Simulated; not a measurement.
Take AlRu in the CsCl type structure (space group Pm-3m, No. 221) as the base.

```
AlRu
1.0
    2.98252     0.00000     0.00000
    0.00000     2.98252     0.00000
    0.00000     0.00000     2.98252
Al Ru
1 1
Direct
  0.00000   0.00000   0.00000
  0.50000   0.50000   0.50000
```

Cartesian axes are those of the cell as printed.

Computed with r2SCAN, no spin-orbit coupling.

Before the change:

| Property | Value |
|---|---|
| Pressure | 0.0 GPa |
| Shortest interatomic distance | 2.583 Å |

Perturbation: the cell is compressed by 0.97 % along x with no lateral relaxation, atoms relaxed at fixed cell.

**Question.** What happens to the energy relative to the base?

**Answer.** The energy rises by 1.4 meV/atom.

**Question.** How does this affect the pressure?

**Answer.** The pressure (mean of the normal stresses, compression positive) goes from zero to 2.2 GPa.

**Question.** Predict the new shortest interatomic distance.

**Answer.** The shortest interatomic distance shrinks by 0.008 Å (2.583 Å → 2.575 Å).

Without a gap, meshes like the base's 16×16×16 leave anisotropic stresses uncertain by several tenths of a GPa, and small strain energies with them. The cells carry an imposed strain or load. Whether these cells are dynamically stable was not tested. All final runs are without spin polarisation.
